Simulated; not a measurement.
A structure of (MgS)4/(MgSe)6 zinc blende (001) superlattice on MgS (MgS and MgSe held in this type, which need not be the stable form) off equilibrium:

```xyz
20
Lattice="4.0292 0.0000 0.0000 0.0000 4.0292 0.0000 0.0000 0.0000 30.0202" Properties=species:S:1:pos:R:3 pbc="T T T"
Mg     0.0000     0.0000     0.0000
S      2.0146     0.0000     1.4245
Mg     2.0146     2.0146     2.8491
S      0.0000     2.0146     4.2736
Mg     0.0000     0.0000     5.6981
S      2.0146     0.0000     7.1227
Mg     2.0146     2.0146     8.5472
S      0.0000     2.0146     9.9717
Mg     0.0000     0.0000    11.3963
Se     2.0146     0.0000    12.9483
Mg     2.0146     2.0146    14.5003
Se     0.0000     2.0146    16.0523
Mg     0.0000     0.0000    17.6042
Se     2.0146     0.0000    19.1562
Mg     2.0146     2.0146    20.7082
Se     0.0000     2.0146    22.2602
Mg     0.0000     0.0000    23.8122
Se     2.0146     0.0000    25.3642
Mg     2.0146     2.0146    26.9162
Se     0.0000     2.0146    28.4682
```

Calculation: PBE (plane waves to 420 eV, PAW). No spin–orbit coupling. Its k-point mesh 6×6×1, Fermi–Dirac width 0.01 eV.

Task: What forces act on the atoms (eV/Å, in the order given), and what is the pressure?

Result: 
```
atom     Fx     Fy      Fz
----  -----  -----  ------
Mg1   0.000  0.000   0.143
S2    0.000  0.000   0.027
Mg3   0.000  0.000   0.012
S4    0.000  0.000  -0.001
Mg5   0.000  0.000   0.000
S6    0.000  0.000   0.001
Mg7   0.000  0.000  -0.012
S8    0.000  0.000  -0.027
Mg9   0.000  0.000  -0.143
Se10  0.000  0.000  -0.018
Mg11  0.000  0.000  -0.012
Se12  0.000  0.000   0.001
Mg13  0.000  0.000   0.000
Se14  0.000  0.000   0.000
Mg15  0.000  0.000   0.000
Se16  0.000  0.000   0.000
Mg17  0.000  0.000   0.000
Se18  0.000  0.000  -0.001
Mg19  0.000  0.000   0.012
Se20  0.000  0.000   0.018
```

Pressure: 2.01 GPa.
